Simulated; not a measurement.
A structure of fcc Al (0 0 1) on tetragonal BaTiO3 (0 0 1) (film strained to the substrate, started from cuts of the bulks and a machine-learned relaxation; slabs Ba4Ti4O12 and Al12, which can lie off the formulas) off equilibrium:

```xyz
32
Lattice="3.9857 0.0000 -0.0017 0.0000 3.9857 0.0017 -1.3433 1.3433 30.9761" Properties=species:S:1:pos:R:3 pbc="T T T"
Ba     0.0497     3.9360     1.6432
Ti     2.0339     1.9518     3.7171
O      2.0308     1.9549     1.8959
O      2.0224     3.9577     3.8950
O      0.0281     1.9633     3.8949
Ba     0.0266     3.9591     5.8859
Ti     2.0204     1.9653     7.9281
O      2.0103     1.9755     6.1046
O      1.9929     3.9890     8.1486
O     -0.0033     1.9929     8.1486
Ba     0.0044     3.9813    10.0993
Ti     1.9946     1.9911    12.1728
O      1.9887     1.9970    10.3701
O      1.9822     3.9979    12.4136
O     -0.0122     2.0036    12.4136
Ba     0.0016     3.9841    14.3347
Ti     1.9959     1.9899    16.5362
O      1.9918     1.9939    14.7311
O      2.3155     3.8880    16.7841
O      0.0977     1.6702    16.7841
Al    -0.7844     2.7748    21.1251
Al     1.2109     4.7701    21.1251
Al     1.2159     2.7699    19.2901
Al    -0.5234     4.5091    18.1651
Al    -0.7399     2.7349    25.1987
Al     1.2508     4.7256    25.1987
Al     1.2338     2.7519    23.2006
Al    -0.7648     4.7505    23.1072
Al    -0.7400     2.7570    29.2660
Al     1.2288     4.7258    29.2660
Al     1.2594     2.7264    27.2431
Al    -0.7453     4.7310    27.2411
```

Level of theory: PBE (plane waves to 420 eV, PAW). No spin–orbit coupling; the runs are not spin-polarised. Its k-point mesh 8×8×1, Fermi–Dirac width 0.05 eV.

Problem. What forces act on the atoms (eV/Å, in the order given), and what is the pressure?

Solution. 
| atom | Fx | Fy | Fz |
|---|---|---|---|
| Ba1 | 0.021 | -0.021 | 0.196 |
| Ti2 | 0.004 | -0.004 | -0.548 |
| O3 | -0.016 | 0.016 | 0.417 |
| O4 | -0.005 | -0.001 | 0.035 |
| O5 | 0.001 | 0.005 | 0.035 |
| Ba6 | 0.006 | -0.006 | -0.026 |
| Ti7 | -0.013 | 0.013 | -0.218 |
| O8 | 0.002 | -0.002 | 0.240 |
| O9 | 0.011 | -0.006 | 0.003 |
| O10 | 0.006 | -0.011 | 0.003 |
| Ba11 | 0.002 | -0.002 | 0.050 |
| Ti12 | -0.002 | 0.002 | -0.151 |
| O13 | 0.014 | -0.014 | -0.010 |
| O14 | 0.037 | -0.042 | 0.118 |
| O15 | 0.042 | -0.037 | 0.118 |
| Ba16 | -0.102 | 0.102 | -0.153 |
| Ti17 | -0.373 | 0.373 | -0.334 |
| O18 | 0.072 | -0.072 | -0.594 |
| O19 | -0.098 | -0.013 | -0.070 |
| O20 | 0.013 | 0.098 | -0.070 |
| Al21 | -0.004 | -0.014 | -0.039 |
| Al22 | 0.014 | 0.004 | -0.039 |
| Al23 | 0.221 | -0.221 | 0.101 |
| Al24 | 0.231 | -0.231 | 0.722 |
| Al25 | -0.014 | 0.012 | 0.001 |
| Al26 | -0.012 | 0.014 | 0.001 |
| Al27 | -0.005 | 0.005 | -0.013 |
| Al28 | 0.009 | -0.009 | 0.157 |
| Al29 | -0.067 | -0.046 | 0.049 |
| Al30 | 0.046 | 0.067 | 0.049 |
| Al31 | -0.045 | 0.045 | 0.040 |
| Al32 | 0.005 | -0.005 | -0.072 |

Pressure: 0.11 GPa.
